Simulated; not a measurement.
Starting geometry of a relaxation of a model of amorphous In9Ga9Zn9O35H2, as a machine-learned potential (CHGNet) left it. It is a model cell: composition and starting density were chosen by hand, and all elements were melted together. Formal charges leave 4 electrons over.

```xyz
64
Lattice="9.2517 0.0000 0.0000 0.0000 9.2517 0.0000 0.0000 0.0000 9.2517" Properties=species:S:1:pos:R:3 pbc="T T T"
In     3.7395     2.4529     3.4543
In     6.3747     0.2615     7.0495
In     3.4559     1.6192     8.5346
In     9.0111     1.5128     0.0785
In     2.2115     6.1820     2.4714
In     6.5144     1.9374     2.0270
In     5.5343     5.4551     1.8089
In     3.7262     4.9670     5.3209
In     7.7848     6.2490     7.7277
Ga     1.5853     1.6007     5.6516
Ga     2.5556     7.9286     5.2225
Ga     4.3747     7.0125     7.9306
Ga     8.7285     8.7670     4.6647
Ga     0.1915     5.4952     4.9100
Ga     2.0020     5.5188     7.9555
Ga     0.4196     3.0029     3.3675
Ga     6.2557     7.0308     4.9636
Ga     6.0393     3.1919     8.1415
Zn     1.4062     0.1616     2.3393
Zn     2.6365     3.4873     0.9201
Zn     7.7589     7.7207     1.8744
Zn     8.8269     3.3418     6.9351
Zn     8.8887     4.7919     1.1896
Zn     5.1929     8.6746     0.8330
Zn     1.0896     8.5523     7.8900
Zn     6.7150     3.7315     5.0815
Zn     4.6115     8.5917     3.4752
O      4.3415     7.4627     5.1300
O      3.3491     0.8046     5.1906
O      3.6532     4.5763     2.4919
O      4.9551     2.1301     7.0493
O      4.6422     9.0162     8.2179
O      5.8204     3.5218     0.7034
O      1.0260     8.8250     5.8754
O      2.5135     7.3044     7.4683
O      7.5436     6.0581     0.6577
O      1.2184     0.0930     0.3832
O      4.4926     6.8067     0.5638
O      3.7649     5.0831     7.4548
O      8.4939     2.8468     1.7608
O      9.2328     8.1445     2.9911
O      5.8099     2.5173     3.8928
O      1.9747     6.1224     4.8102
O      6.9840     4.3647     7.0662
O      0.5046     4.9588     2.9886
O      2.3769     3.2621     4.9310
O      1.9049     2.2252     2.3150
O      6.9041     9.0479     5.0655
O      0.2722     1.3400     4.2869
O      1.5590     5.1717     0.4833
O      6.0276     7.1216     6.9997
O      5.6592     5.2414     4.5274
O      0.9906     2.0574     7.3620
O      0.3918     5.2622     7.0670
O      4.6316     0.7990     2.1604
O      8.6870     3.7526     4.9369
O      7.5081     1.9181     7.9176
O      8.2649     8.3889     7.9689
O      8.1943     6.8042     5.2779
O      6.0959     7.3186     2.9159
O      7.2202     0.2060     0.9404
O      2.6617     8.1574     3.1913
H      7.9213     8.6658     8.8726
H      3.9775     1.1084     5.9086
```

Level of theory: PBE, scalar-relativistic without spin-orbit coupling (plane waves to 420 eV, PAW). Sampling: the zone centre alone; Fermi-Dirac width 0.02 eV; no spin polarisation. The cell may change its volume, not its shape.

Cut-offs for bonds: In-In 3.12 Å, In-Ga 2.90 Å, In-Zn 2.90 Å, In-O 2.60 Å, In-H 2.08 Å, Ga-Ga 2.68 Å, Ga-Zn 2.68 Å, Ga-O 2.34 Å, Ga-H 1.84 Å, Zn-Zn 2.68 Å, Zn-O 2.38 Å, Zn-H 1.84 Å, O-O 1.58 Å, O-H 1.16 Å, H-H 0.90 Å. Two cations that share two anions don't count as bonded, nor two that share one unless they lie closer than In-In 3.04 Å, In-Ga 2.82 Å, In-Zn 2.82 Å, Ga-Ga 2.61 Å, Ga-Zn 2.61 Å, Zn-Zn 2.61 Å.

Q: What does the relaxation do?

A: The energy falls by 18 meV/atom in 26 steps, and the largest force component goes from 0.55 to 0.026 eV/Å. Self-consistency was reached. The volume changes by +5.1 %, to 832.5 Å³ (the energy change holds a step of up to some meV/atom where a fresh plane-wave basis is taken at the new cell). Stress components of up to 0.7 GPa stay. Mean coordination at one set of cut-offs (metal atoms count anions alone where O, N, F or Cl are present): In 5.00 to 4.89, Ga 5.00 to 4.67, Zn 4.00 to 4.11, O 3.66 to 3.57, H 1.00 to 1.00.

Q: Which 6 atoms move most, and how (Å, apart from the cell's own change and a common shift)?

A: 
| atom | dx | dy | dz |
|---|---|---|---|
| In8 | 0.05 | -0.50 | 0.60 |
| O31 | -0.23 | 0.63 | -0.12 |
| H63 | 0.38 | -0.43 | 0.05 |
| O52 | -0.18 | -0.04 | 0.52 |
| Ga13 | 0.00 | -0.49 | 0.03 |
| O53 | 0.21 | -0.35 | -0.21 |
